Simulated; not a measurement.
Substrate model: Si(100) 2x1 dimer surface, one row of 4 dimers, 5 layers, bottom layer H-capped and fixed, every top atom capped by H; cell 7.7 x 15.3 Å; two neighbouring H replaced by OH; about 5 Å thick over the host's atoms, 24 atoms held; the lower dihydride is canted and the layers over it are shifted sideways by a few tenths of an Å, alike in all states. These are PBE-D3(BJ) (plane waves to 420 eV, PAW) values and carry that method's errors. Sampling: 2x1x1 k points. The slab states were run without spin polarisation. A thicker slab, a larger cell or a denser mesh can move such energies by a tenth of an eV or more. No zero-point or entropy terms are included. Each state was relaxed from one prepared geometry.

End state of this step: ZrCl4, bound to one O-H group, takes the H of a neighbouring group, which it binds too. Atoms near the product:

| atom | x (Å) | y (Å) | z (Å) |
|---|---|---|---|
| Si(3) | -3.610 | 4.492 | 7.577 |
| H(28) | -3.068 | 0.582 | 9.008 |
| H(29) | 1.141 | 0.583 | 9.010 |
| H(30) | 1.160 | 4.546 | 8.996 |
| H(31) | -3.106 | 4.541 | 8.987 |
| H(65) | -1.011 | 3.833 | 10.229 |
| Zr(a0) | -0.672 | 8.367 | 10.145 |
| Cl(a1) | -1.304 | 6.053 | 10.723 |
| Cl(a2) | -1.120 | 10.551 | 9.291 |
| Cl(a3) | -0.946 | 2.561 | 9.954 |
| Cl(a4) | -0.021 | 8.993 | 12.307 |

What energy does it take to move HCl into the gas, one a cell, with the surface relaxed behind it, and what are its closest contacts before it leaves?

0.29 eV. Its closest contacts to the rest of the cell: H(65)...Cl(a1) 2.29 Å, H(65)...H(31) 2.54 Å, H(65)...H(30) 2.60 Å.
